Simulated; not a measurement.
System: S vacancy in Zn(GaS2)2 (I-4) (charge state +2). Level of theory: PBE, PAW (plane waves to 420 eV).

56-site cell at the relaxed PBE lattice, the Γ point alone, smearing 0.01 eV, spin-restricted, no finite-size correction. No zero-point or tunnelling terms. The charge state is imposed; whether it is stable for some Fermi level was not computed. Forms of the defect that were not tried may lie lower.

Barriers: single points on a 2×2×2 k-point mesh shifted by half a step at the bands' geometries (they differ from the bands' own by up to 0.19 eV, and are uncertain by about as much).

The step: one S atom jumps into the vacancy from a nearby S site. Atoms about the jump, Cartesian Å from the middle of the jump, before and after:

```csv
atom,x0,y0,z0,x1,y1,z1
S1,0.07,1.36,1.41,-0.07,-1.36,-1.41
Ga2,-1.65,0.40,0.41,-1.80,-0.38,-0.37
Zn3,1.76,-3.06,0.37,1.24,-2.80,0.00
S4,2.68,1.24,-1.37,2.70,1.28,-1.39
```

Question: Predict the transition state.

Answer: 
```
atom      x      y      z
----  -----  -----  -----
S1     0.38  -0.49  -0.25
Ga2   -1.74  -0.16  -0.06
Zn3    1.35  -2.59   0.21
S4     2.77   1.28  -1.41
```
It lies 1.28 eV above the start and 1.28 eV above the end. The program found a first-order saddle point.
